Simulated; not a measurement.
## Several settings converged on a (110) slab of KHgF3 (cut from a parent of space group no. 65; 10 atoms in the cell)

```xyz
10
Lattice="4.5108 0.0000 0.0000 0.0000 4.5190 0.0000 0.0000 0.0000 20.7785" Properties=species:S:1:pos:R:3 pbc="T T T"
F      0.0000     0.4632     7.0000
F      0.0000     2.7270     9.2595
F      2.2554     2.7227     7.0000
F      0.0000     0.4719    11.5190
F      0.0000     2.7357    13.7785
F      2.2554     2.7314    11.5190
Hg     0.0000     2.7227     7.0000
Hg     0.0000     2.7314    11.5190
K      2.2554     0.4675     9.2595
K      2.2554     0.4762    13.7785
```

Base method: LDA (PW92), default PAW files made with PBE (plane waves).

Base settings: basis.ecutwfc = 420 eV; kpoints.mp_grid.grid = 5 5 1; hamiltonian.xc = lda; hamiltonian.pseudopotentials = {kind: paw} (the program's default PAW files); scf.occupations.method = fermi_dirac; scf.occupations.width = 0.05 eV.

The count of work is k-points × plane waves × bands × iterations; it is no time. Core times come from one kind of shared machine, to one figure; runs under 30 s give none.

**The vacuum**

The mesh stays at the base's, so the ladder's end is converged at best in this setting alone.

Only quantities that move along the ladder and can be compared are tabulated.

| vacuum between outermost atoms (Å) | free energy less the last step's (meV/atom) | largest difference of a force vector from the last step's (eV/Å) | count of work / last |
|---|---|---|---|
| 3.0 | -60.27 | 0.581 | 0.29 |
| 4.0 | -17.64 | 0.347 | 0.29 |
| 5.0 | -7.53 | 0.258 | 0.35 |
| 6.0 | -4.72 | 0.216 | 0.38 |
| 7.0 | -3.49 | 0.178 | 0.37 |
| 8.0 | -2.88 | 0.148 | 0.45 |
| 10.0 | -2.07 | 0.110 | 0.50 |
| 12.0 | -1.56 | 0.084 | 0.57 |
| 14.0 | -1.22 | 0.065 | 0.63 |
| 17.0 | -0.82 | 0.045 | 0.65 |
| 20.0 | -0.57 | 0.029 | 0.73 |
| 25.0 | -0.22 | 0.012 | 0.86 |
| 30.0 | 0.00 | 0.000 | 1.0 |

State of the free energy at the end of the ladder: still drifting one way, by 0.57 meV/atom over the last two steps, so the last step is no safe reference.

Smallest vacuum between outermost atoms (Å) that holds the forces within 0.02 eV/Å: not settled: the last two steps still differ by 0.012 eV/Å, over half the tolerance, so the ladder does not show it.

**The k-point mesh**

Only quantities that move along the ladder and can be compared are tabulated.

| kpoints.mp_grid.grid | free energy less the last step's (meV/atom) | largest difference of a force vector from the last step's (eV/Å) | count of work / last | core time / last (rough) |
|---|---|---|---|---|
| 2 2 1 | -15.50 | 0.063 | 0.10 | – |
| 3 3 1 | 0.15 | 0.053 | 0.062 | – |
| 4 4 1 | -0.18 | 0.071 | 0.16 | – |
| 5 5 1 | 0.02 | 0.009 | 0.16 | – |
| 6 6 1 | -0.08 | 0.033 | 0.25 | 0.3 |
| 7 7 1 | 0.01 | 0.004 | 0.25 | 0.3 |
| 9 9 1 | -0.01 | 0.003 | 0.39 | 0.4 |
| 10 10 1 | -0.01 | 0.002 | 0.56 | 0.6 |
| 12 12 1 | 0.00 | 0.000 | 0.85 | 1.0 |
| 14 14 1 | 0.00 | 0.000 | 1.0 | 1 |

Coarsest kpoints.mp_grid.grid that holds the free energy within 2 meV/atom of the last step, with all finer ones: 3 3 1, at 0.062 of the last step's count of work; the step before is off by 15 meV/atom.

Coarsest kpoints.mp_grid.grid that holds the forces within 0.01 eV/Å of the last step, with all finer ones: 7 7 1, at 0.25 of the last step's count of work and about 0.3 of the last step's time; the step before is off by 0.033 eV/Å.

**The depth of the slab**

On a (110) slab of KHgF3 (cut from a parent of space group no. 65; 5 atoms in the cell), and deeper slabs.

The mesh stays at the base's, so the ladder's end is converged at best in this setting alone.

Only quantities that move along the ladder and can be compared are tabulated.

| atoms | gap on the mesh (eV) | count of work / last | core time / last (rough) |
|---|---|---|---|
| 5 | 0.974 | 0.040 | – |
| 10 | 0.310 | 0.13 | – |
| 15 | 0.239 | 0.23 | 0.2 |
| 20 | 0.229 | 0.47 | 0.4 |
| 25 | 0.227 | 0.63 | 0.6 |
| 30 | 0.226 | 1.0 | 1 |

Smallest size that holds the gap on the mesh within 0.02 eV of the last step, with all finer ones: 15, at 0.23 of the last step's count of work and about 0.2 of the last step's time; the step before is off by 0.084 eV.

On the base run: the starting cell comes from a database of computed structures (which also holds hypothetical and non-ambient phases and stackings), without a prior relaxation at this level. The slab is cut from that crystal, and its faces are unrelaxed. Its lattice was rescaled by up to half a per cent. Spin-orbit coupling is off. Spin polarisation is off, though cut faces can carry moments; a gap of a slab can lie between surface states. The two faces of this cut differ, and no dipole correction was used. Another mesh or the band path of this cell gives a smaller gap, so this value is not converged in the mesh.

Keys are those of the program.
